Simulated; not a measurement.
How the band gap of antifluorite Na₂S moves with the method

No measured gap is used here.

**Question.** Put these levels in order of the band gap that they give for antifluorite Na₂S, smallest first: G0W0@r²SCAN+SOC, LDA, PBE.

**Answer.** LDA (2.27 eV), PBE (2.51 eV), G0W0@r²SCAN+SOC (4.60 eV)

Computed values are for a static lattice.  A ± on a computed value is a rough bar: the spread of its extrapolation, a floor set from checks against published values, or a statistical error. Values are at the measured cell. The program's density-functional and Hartree–Fock values are scalar-relativistic unless marked +SOC, with PAW data made under PBE.
